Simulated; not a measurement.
For SnS2 (model structure, started from the fluorite type, Fm-3m, No. 225, 3 atoms in the cell), PBEsol (plane waves, PAW) gives:

```
Property                                Value
------------------------------  -------------
equilibrium lattice constant a        6.391 Å
enthalpy of formation           0.094 eV/atom
```

Q: What does PBE-D3(BJ) (PAW) give for the same quantities?

A: 
- lattice constant a: 6.412 Å (increases by 0.3 %)
- formation enthalpy: 0.076 eV/atom (decreases by 0.018 eV/atom)

Changes are worked out from the printed values.

Unless a cell is named, each level is at its own relaxed cell (PBEsol 21.75, PBE-D3(BJ) 21.97 Å³/atom).

Levels without +SOC leave out spin–orbit coupling, which shifts energies and cells of such heavy elements.

The program's density-functional and Hartree–Fock values are scalar-relativistic unless marked +SOC, with PAW data made under PBE.

A model structure was made by putting elements into a prototype or built by hand; it is no filed structure, need not be a known phase, and can be a saddle point held by its symmetry.
